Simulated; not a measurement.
This concerns the energy of configuration A over configuration B. The value is E(A) − E(B).

Cell A: a supercell of 72 sites of SiC (4H, P6₃mc) with Sn on a Si site (4 C at 2.09–2.10 Å); spin state with PBE: run without spin, k-point mesh 3×3×2.
```yaml
crystal:
  lattice:
    - [9.28236, 0.00000, 0.00000]
    - [-4.64118, 8.03876, 0.00000]
    - [0.00000, 0.00000, 10.12934]
  atoms:
    - { symbol: Si, position: [0.22217, 0.11116, 0.93762] }
    - { symbol: Si, position: [0.11106, 0.22227, 0.43858] }
    - { symbol: Si, position: [0.00342, 0.00270, 0.68846] }
    - { symbol: Si, position: [0.00099, 0.00129, 0.18784] }
    - { symbol: C, position: [0.22223, 0.11111, 0.74962] }
    - { symbol: C, position: [0.11095, 0.22238, 0.25100] }
    - { symbol: C, position: [0.99940, 0.99949, 0.50052] }
    - { symbol: C, position: [0.00123, 0.00158, 0.00172] }
    - { symbol: Si, position: [0.22230, 0.44448, 0.93870] }
    - { symbol: Si, position: [0.11106, 0.55545, 0.43858] }
    - { symbol: Si, position: [0.00000, 0.33333, 0.68877] }
    - { symbol: Si, position: [0.00000, 0.33333, 0.18867] }
    - { symbol: C, position: [0.22273, 0.44470, 0.75035] }
    - { symbol: C, position: [0.11095, 0.55523, 0.25100] }
    - { symbol: C, position: [0.00000, 0.33333, 0.50139] }
    - { symbol: C, position: [0.00000, 0.33333, 0.00107] }
    - { symbol: Si, position: [0.22217, 0.77768, 0.93762] }
    - { symbol: Si, position: [0.11117, 0.88892, 0.43786] }
    - { symbol: Si, position: [0.00342, 0.66738, 0.68846] }
    - { symbol: Si, position: [0.00099, 0.66637, 0.18784] }
    - { symbol: C, position: [0.22223, 0.77779, 0.74962] }
    - { symbol: C, position: [0.11103, 0.88885, 0.24983] }
    - { symbol: C, position: [0.99940, 0.66657, 0.50052] }
    - { symbol: C, position: [0.00123, 0.66632, 0.00172] }
    - { symbol: Si, position: [0.55565, 0.11116, 0.93762] }
    - { symbol: Si, position: [0.44441, 0.22216, 0.43786] }
    - { symbol: Si, position: [0.33333, 0.00000, 0.68803] }
    - { symbol: Si, position: [0.33333, 0.00000, 0.18781] }
    - { symbol: C, position: [0.55555, 0.11111, 0.74962] }
    - { symbol: C, position: [0.44448, 0.22230, 0.24983] }
    - { symbol: C, position: [0.33333, 0.00000, 0.50061] }
    - { symbol: C, position: [0.33333, 0.00000, 0.00005] }
    - { symbol: Si, position: [0.55348, 0.44029, 0.94095] }
    - { symbol: Si, position: [0.44202, 0.55434, 0.43285] }
    - { symbol: Si, position: [0.33063, 0.32992, 0.68846] }
    - { symbol: Si, position: [0.33204, 0.33234, 0.18784] }
    - { symbol: C, position: [0.54453, 0.42239, 0.75664] }
    - { symbol: C, position: [0.44251, 0.55459, 0.24636] }
    - { symbol: C, position: [0.33384, 0.33393, 0.50052] }
    - { symbol: C, position: [0.33175, 0.33210, 0.00172] }
    - { symbol: Si, position: [0.55348, 0.77985, 0.94095] }
    - { symbol: Si, position: [0.44441, 0.88892, 0.43786] }
    - { symbol: Si, position: [0.33063, 0.66738, 0.68846] }
    - { symbol: Si, position: [0.33204, 0.66637, 0.18784] }
    - { symbol: C, position: [0.54453, 0.78881, 0.75664] }
    - { symbol: C, position: [0.44448, 0.88885, 0.24983] }
    - { symbol: C, position: [0.33384, 0.66657, 0.50052] }
    - { symbol: C, position: [0.33175, 0.66632, 0.00172] }
    - { symbol: Si, position: [0.88885, 0.11103, 0.93870] }
    - { symbol: Si, position: [0.77788, 0.22227, 0.43858] }
    - { symbol: Si, position: [0.66595, 0.00270, 0.68846] }
    - { symbol: Si, position: [0.66696, 0.00129, 0.18784] }
    - { symbol: C, position: [0.88864, 0.11060, 0.75035] }
    - { symbol: C, position: [0.77810, 0.22238, 0.25100] }
    - { symbol: C, position: [0.66676, 0.99949, 0.50052] }
    - { symbol: C, position: [0.66701, 0.00158, 0.00172] }
    - { symbol: Si, position: [0.88885, 0.44448, 0.93870] }
    - { symbol: Si, position: [0.77899, 0.55434, 0.43285] }
    - { symbol: Si, position: [0.66595, 0.32992, 0.68846] }
    - { symbol: Si, position: [0.66696, 0.33234, 0.18784] }
    - { symbol: C, position: [0.88864, 0.44470, 0.75035] }
    - { symbol: C, position: [0.77875, 0.55459, 0.24636] }
    - { symbol: C, position: [0.66676, 0.33393, 0.50052] }
    - { symbol: C, position: [0.66701, 0.33210, 0.00172] }
    - { symbol: Si, position: [0.89304, 0.77985, 0.94095] }
    - { symbol: Si, position: [0.77899, 0.89132, 0.43285] }
    - { symbol: Sn, position: [0.66667, 0.66667, 0.68637] }
    - { symbol: Si, position: [0.66667, 0.66667, 0.18671] }
    - { symbol: C, position: [0.91095, 0.78881, 0.75664] }
    - { symbol: C, position: [0.77875, 0.89083, 0.24636] }
    - { symbol: C, position: [0.66667, 0.66667, 0.47900] }
    - { symbol: C, position: [0.66667, 0.66667, 0.99815] }
```

Cell B: a supercell of 72 sites of SiC (4H, P6₃mc) with Sn on a Si site (4 C at 2.09–2.10 Å); spin state with PBE: run without spin, k-point mesh 3×3×2.
```
CELL_PARAMETERS angstrom
      9.28236     0.00000     0.00000
     -4.64118     8.03876     0.00000
      0.00000     0.00000    10.12934
ATOMIC_POSITIONS crystal
  Si 0.22125 0.10917 0.93806
  Si 0.10862 0.21844 0.43856
  Si 0.00021 0.99979 0.68836
  Si 0.00001 0.99999 0.18849
  C  0.22092 0.10850 0.75197
  C  0.11173 0.22257 0.25004
  C  0.00010 0.99990 0.50096
  C  0.99991 0.00009 0.00154
  Si 0.22171 0.44419 0.93686
  Si 0.10862 0.55685 0.43856
  Si 0.99989 0.33328 0.68771
  Si 0.00024 0.33345 0.18816
  C  0.22207 0.44437 0.74917
  C  0.11173 0.55583 0.25004
  C  0.00033 0.33350 0.50015
  C  0.00009 0.33338 0.00059
  Si 0.22125 0.77875 0.93806
  Si 0.11111 0.88889 0.43845
  Si 0.00021 0.66708 0.68836
  Si 0.00001 0.66669 0.18849
  C  0.22092 0.77908 0.75197
  C  0.11111 0.88889 0.25036
  C  0.00010 0.66686 0.50096
  C  0.99991 0.66648 0.00154
  Si 0.55545 0.11106 0.93812
  Si 0.44315 0.21844 0.43856
  Si 0.33292 0.99979 0.68836
  Si 0.33331 0.99999 0.18849
  C  0.55543 0.11105 0.74993
  C  0.44417 0.22257 0.25004
  C  0.33314 0.99990 0.50096
  C  0.33352 0.00009 0.00154
  Si 0.55581 0.44419 0.93686
  Sn 0.44444 0.55556 0.43673
  Si 0.33136 0.32938 0.69110
  Si 0.33214 0.33094 0.18298
  C  0.55563 0.44437 0.74917
  C  0.44444 0.55556 0.22901
  C  0.32234 0.31135 0.50736
  C  0.33232 0.33131 0.99708
  Si 0.55581 0.77829 0.93686
  Si 0.44315 0.89138 0.43856
  Si 0.33136 0.66864 0.69110
  Si 0.33214 0.66786 0.18298
  C  0.55563 0.77793 0.74917
  C  0.44417 0.88827 0.25004
  C  0.32234 0.67766 0.50736
  C  0.33232 0.66768 0.99708
  Si 0.88894 0.11106 0.93812
  Si 0.77778 0.22222 0.43768
  Si 0.66672 0.00011 0.68771
  Si 0.66655 0.99976 0.18816
  C  0.88895 0.11105 0.74993
  C  0.77778 0.22222 0.24969
  C  0.66650 0.99967 0.50015
  C  0.66662 0.99991 0.00059
  Si 0.88894 0.44455 0.93812
  Si 0.78156 0.55685 0.43856
  Si 0.66672 0.33328 0.68771
  Si 0.66655 0.33345 0.18816
  C  0.88895 0.44457 0.74993
  C  0.77743 0.55583 0.25004
  C  0.66650 0.33350 0.50015
  C  0.66662 0.33338 0.00059
  Si 0.89083 0.77875 0.93806
  Si 0.78156 0.89138 0.43856
  Si 0.67062 0.66864 0.69110
  Si 0.66906 0.66786 0.18298
  C  0.89150 0.77908 0.75197
  C  0.77743 0.88827 0.25004
  C  0.68865 0.67766 0.50736
  C  0.66869 0.66768 0.99708
```

Computed with an electronic-structure code (plane waves, PAW), the program's default PAW set, cutoff 420 eV, 500 eV for r2SCAN. The structures are at rest with PBE, within the held lattices; other levels are single points on them. HSE06 runs on coarser k-point meshes, mended by the PBE difference between the two meshes. Neutral cells; Fermi-Dirac smearing of at most 0.05 eV in the solids, energies taken to zero width. The lattices are those relaxed with PBE, so at other levels the solids can be strained, which adds to the spread. Larger cells are relaxed from a start prepared with the learned potential CHGNet, on a coarser mesh till forces fall under 0.03 eV/Å, which some starts already meet. A dispersion term (D3(BJ), or D4 for r2SCAN) was computed beside these levels and is taken off wherever the name lacks it. No zero-point or thermal terms. The structures are the rest points that the relaxations reached, not proven lowest. The runs are scalar-relativistic, without spin-orbit coupling. No correction for cell size. Cell A has symmetry P3m1 within 0.02 Å and got no random move, so less symmetric positions, which may lie lower, weren't tried. Cell B has symmetry P3m1 within 0.02 Å and got no random move, so less symmetric positions, which may lie lower, weren't tried.

Q: Predict the value from r2SCAN.

A: 0.04 eV for A less B, too close to call.

Q: What do the other levels give, and how wide is the spread?

A: 
```
Method  value (eV)  less r2SCAN
------  ----------  -----------
PBE           0.04         0.00
HSE06         0.04         0.00
```

The levels shown span only 0.00 eV, too little to tell them apart.

The program is a code for electronic structure.
